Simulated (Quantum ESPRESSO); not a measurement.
Quantum ESPRESSO 7.5, DFT, PBE, plane waves, PseudoDojo 0.5 standard norm-conserving PBE (local tails restored to the Coulomb form): rock-salt NaCl, 2 atoms. Basis and mesh were picked for this test and aren't claimed converged.

| Item | Value |
|---|---|
| cell | 3.99, 3.99, 3.99 Å; 60, 60, 60° |
| task | phonons by DFPT |
| k mesh | 8×8×8 |
| ecutwfc | 88 Ry |
| ecutrho | 352 Ry |
| occupations | fixed |
| conv_thr | 1e-12 Ry |
| tprnfor | true |
| tstress | false |
| tr2_ph | 1e-14 |
| q | [0, 0, 0] 2π/alat, Cartesian |
| k-point pools (-nk) | 1 |
| k-points computed | 29 |

It runs on a single node (AMD EPYC (Zen 5), 96 cores on 1 socket, no SMT, 12 L3 cache groups; 94 cores' worth of CPU time may be used).

Run on 24 ranks, it takes 12 s from launch to exit:

```bash
# ahead of the timed run: OMP_NUM_THREADS=1 mpirun -np 24 pw.x -nk 1 -in first.in
OMP_NUM_THREADS=1 mpirun -np 24 ph.x -nk 1 -in ph.in
```

From its output:

```
     Parallel version (MPI & OpenMP), running on      24 processor cores
     Number of MPI processes:                24
     Threads/MPI process:                     1
     R & G space division:  proc/nbgrp/npool/nimage =      24
     Subspace diagonalization in iterative solution of the eigenvalue problem:
     a serial algorithm will be used
     Using Slab Decomposition
     number of atoms/cell      =            2
     convergence threshold     =      1.0E-14
     number of iterations used =            4
     number of k points=    29
...
     INITIALIZATION:
     phq_setup    :      0.00s CPU      0.00s WALL (       1 calls)
     phq_init     :      0.01s CPU      0.01s WALL (       1 calls)

     phq_init     :      0.01s CPU      0.01s WALL (       1 calls)
     set_drhoc    :      0.00s CPU      0.00s WALL (       3 calls)
     init_vloc    :      0.00s CPU      0.00s WALL (       1 calls)
     init_us_1    :      0.00s CPU      0.00s WALL (       1 calls)
     init_us_2    :      0.01s CPU      0.01s WALL (     522 calls)

     DYNAMICAL MATRIX:
     dynmat0      :      0.01s CPU      0.01s WALL (       1 calls)
     dynmat_us    :      0.01s CPU      0.01s WALL (       1 calls)
     d2ionq       :      0.00s CPU      0.00s WALL (       1 calls)
     dynmatcc     :      0.00s CPU      0.00s WALL (       1 calls)
     phqscf       :     11.21s CPU     11.57s WALL (       1 calls)
     dynmatrix    :      0.00s CPU      0.00s WALL (       1 calls)

     phqscf       :     11.21s CPU     11.57s WALL (       1 calls)
     solve_linter :     11.19s CPU     11.56s WALL (       2 calls)
     dfpt_kernel  :     11.06s CPU     11.42s WALL (       2 calls)
     sth_kernel   :      9.27s CPU      9.57s WALL (      12 calls)
     h_prec       :      0.00s CPU      0.01s WALL (     348 calls)
     apply_dpot_b :      0.50s CPU      0.52s WALL (     870 calls)
     ortho        :      0.02s CPU      0.02s WALL (    1044 calls)
     cgsolve      :      8.09s CPU      8.34s WALL (    1044 calls)
     incdrhoscf   :      0.60s CPU      0.63s WALL (    1044 calls)
     dv_of_drho   :      0.11s CPU      0.11s WALL (      36 calls)
     mix_pot      :      0.00s CPU      0.01s WALL (      12 calls)
     drhodv       :      0.02s CPU      0.02s WALL (       2 calls)
     psymdvscf    :      1.68s CPU      1.73s WALL (      12 calls)
     com_dvloc    :      0.01s CPU      0.01s WALL (     186 calls)
     addcore      :      0.00s CPU      0.00s WALL (      48 calls)

     dvqpsi_us    :      0.12s CPU      0.12s WALL (     174 calls)
     dvqpsi_us_on :      0.01s CPU      0.01s WALL (     174 calls)

     add_vuspsi   :      0.08s CPU      0.08s WALL (   15378 calls)

      General routines
     calbec       :      0.31s CPU      0.32s WALL (   16364 calls)
     fft          :      0.17s CPU      0.17s WALL (     515 calls)
     ffts         :      0.01s CPU      0.01s WALL (     186 calls)
     fftw         :      7.72s CPU      7.98s WALL (  231842 calls)
     davcio       :      0.04s CPU      0.05s WALL (    3875 calls)
     write_rec    :      0.00s CPU      0.00s WALL (      14 calls)

      Additional routines
     ch_psi       :      7.79s CPU      8.04s WALL (   15378 calls)
     last         :      0.26s CPU      0.27s WALL (   15378 calls)
     Hesh         :      0.02s CPU      0.02s WALL (   15378 calls)
     ch_psi_all_k :      0.22s CPU      0.23s WALL (   15378 calls)
     h_psi_bgrp   :      7.47s CPU      7.70s WALL (   15378 calls)
     h_psi        :      7.45s CPU      7.69s WALL (   15378 calls)
     h_psi:pot    :      7.42s CPU      7.66s WALL (   15378 calls)
     h_psi:calbec :      0.31s CPU      0.32s WALL (   15378 calls)
     s_psi_bgrp   :      0.04s CPU      0.04s WALL (   31800 calls)

     PHONON       :     11.37s CPU     11.74s WALL
```

Times are wall-clock medians of two to five runs, from launch to exit, with nothing else on the machine. Processes are pinned to neighbouring cores unless said otherwise. Build: conda-forge: Open MPI 5.0, OpenMP, OpenBLAS 0.3.34 (pthreads), FFTW, ScaLAPACK, ELPA. Other compilers and libraries give other times. Scratch files lie in a memory file system. A preparatory run goes ahead and isn't timed.

Task: Read the timing block: which change would cut the largest part, on the same cores and with the result kept within 1.0 cm⁻¹ in frequencies (largest shift), 10 cm⁻¹ in the acoustic modes at q = 0 (no sum rule applied; largest shift)?

Result: The largest part is solving the linear systems (cgsolve), 68 % of the time from launch to exit. FFTs of the orbitals (fftw) take 8 s in the whole run. One change that relieves it (others may too): going from -nk 1 to -nk 4, one of the fastest of the measured ones that keep the result: 12 s to 8.3 s (1.5× as fast). The largest move is in solving the linear systems (cgsolve): 8.3 s to 4.6 s. These two results differ by: frequencies (largest shift) 0.0020 cm⁻¹, the acoustic modes at q = 0 (no sum rule applied; largest shift) 0.0019 cm⁻¹. Others tried: -nk 2 (8.7 s); -nk 12 (8.8 s). 4 planned settings were not run, for want of time.
